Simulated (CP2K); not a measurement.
CP2K run on CsH (Fm-3m, 8 atoms in the cell): self-consistent single point.

Computed with CP2K with LDA (Pade form), GPW, DZVP-MOLOPT-SR-GTH basis, GTH-PADE potentials (GTH_POTENTIALS).

The change in words: 2 x 2 x 1 supercell, mesh divided and rounded up; ADDED_MOS: 4 → 8; KPOINTS/SCHEME: MONKHORST-PACK 5 5 5 → MONKHORST-PACK 3 3 5. Reference geometry:
```xyz
2
Lattice="4.5085 0.0000 0.0000 2.2543 3.9045 0.0000 2.2543 1.3015 3.6812" Properties=species:S:1:pos:R:3 pbc="T T T"
Cs     0.0000     0.0000     0.0000
H      4.5085     2.6030     1.8406
```

Reference input (self-consistent single point, DFT LDA (Pade form), GPW, DZVP-MOLOPT-SR-GTH basis, GTH-PADE potentials (GTH_POTENTIALS)): CUTOFF = 500 Ry; REL_CUTOFF = 50 Ry; SMEAR/METHOD = GAUSSIAN; SIGMA = 0.1 eV; KPOINTS/SCHEME = MONKHORST-PACK 5 5 5; XC_FUNCTIONAL = PADE; Cs/BASIS_SET = DZVP-MOLOPT-SR-GTH-q9; Cs/POTENTIAL = GTH-PADE-q9; H/BASIS_SET = DZVP-MOLOPT-SR-GTH-q1; H/POTENTIAL = GTH-PADE-q1; METHOD = GPW; EPS_DEFAULT = 1e-11. This run's input differs from it in these lines:

```diff
@@ -24,3 +24,3 @@
       MAX_SCF 100
-      ADDED_MOS 4
+      ADDED_MOS 8
       &DIAGONALIZATION
@@ -40,3 +40,3 @@
     &KPOINTS
-      SCHEME MONKHORST-PACK 5 5 5
+      SCHEME MONKHORST-PACK 3 3 5
     &END KPOINTS
@@ -63,4 +63,4 @@
     &CELL
-      A 4.50851300 0.00000000 0.00000000
-      B 2.25425600 3.90448700 0.00000000
+      A 9.01702600 0.00000000 0.00000000
+      B 4.50851300 7.80897300 0.00000000
       C 2.25425600 1.30149600 3.68118500
@@ -71,3 +71,9 @@
       Cs       0.00000000     0.00000000     0.00000000
-      H        0.50000000     0.50000000     0.50000000
+      Cs       0.00000000     0.50000000     0.00000000
+      Cs       0.50000000     0.00000000     0.00000000
+      Cs       0.50000000     0.50000000     0.00000000
+      H        0.25000000     0.25000000     0.50000000
+      H        0.25000000     0.75000000     0.50000000
+      H        0.75000000     0.25000000     0.50000000
+      H        0.75000000     0.75000000     0.50000000
     &END COORD
```

Output (repeated stretches shortened):

```
 SCF WAVEFUNCTION OPTIMIZATION

  Step     Update method      Time    Convergence         Total energy    Change
     1 NoMix/Diag. 0.30E+00      -     2.12884682       -83.0237796210 -8.30E+01
     2 Broy./Diag. 0.30E+00      -     0.01126462       -83.6369412377 -6.13E-01
     3 Broy./Diag. 0.30E+00      -     0.05077074       -83.2590434279  3.78E-01
     4 Broy./Diag. 0.30E+00      -     0.02049505       -83.1344825129  1.25E-01
     5 Broy./Diag. 0.30E+00      -     0.01256356       -83.1022468075  3.22E-02
     6 Broy./Diag. 0.30E+00      -     0.00085569       -83.0953752207  6.87E-03
   [... 7 lines left out ...]
    14 Broy./Diag. 0.30E+00      -     0.00000443       -83.0867020118  2.07E-06
    15 Broy./Diag. 0.30E+00      -     0.00000114       -83.0867087298 -6.72E-06
    16 Broy./Diag. 0.30E+00      -     0.00000145       -83.0867134634 -4.73E-06
    17 Broy./Diag. 0.30E+00      -     0.00000063       -83.0867172103 -3.75E-06
  *** SCF run converged in    17 steps ***

  Overlap energy of the core charge distribution:               0.00000000000000
  Self energy of the core charge distribution:               -174.89877089980448
  Core Hamiltonian energy:                                     34.52493167096895
  Hartree energy:                                              71.15906401616493
  Exchange-correlation energy:                                -13.87194199765387
  Smearing free energy correction:                             -0.00000000000000
  Fermi energy:                                                 0.11109661978679

  Total energy:                                               -83.08671721032447
  Total energy (extrapolated to sigma->0):                    -83.08671721032447

                     Mulliken Population Analysis

   [... lines left out ...]

 STRESS| Analytical stress tensor [bar]
 STRESS|                        x                   y                   z
 STRESS|      x       -6.57058729420E+03  -1.50805736066E+02   4.07834993374E+02
 STRESS|      y       -1.50805736066E+02  -6.39645079580E+03   2.35635819340E+02
 STRESS|      z        4.07834993374E+02   2.35635819340E+02  -7.03034219218E+03
 STRESS| 1/3 Trace                                            -6.66579342739E+03
```

The run converged in 17 iterations. Against the reference run the free energy falls by 23.5 meV/atom, the pressure goes from -0.50 to -0.67 GPa and the gap on the mesh goes from 2.432 to 1.688 eV. The supercell holds the same perfect crystal, so these changes are numerical, not physical: the two k-meshes are not equivalent and sample different points. The uneven mesh also breaks the cubic symmetry of the stress.

The starting cell comes from a database of published, mostly measured structures (it also holds non-ambient and calculated ones), without a prior relaxation at this level. Values carry the incompleteness of an atom-centred basis.

Cost on one core of a shared machine: roughly 70 s.
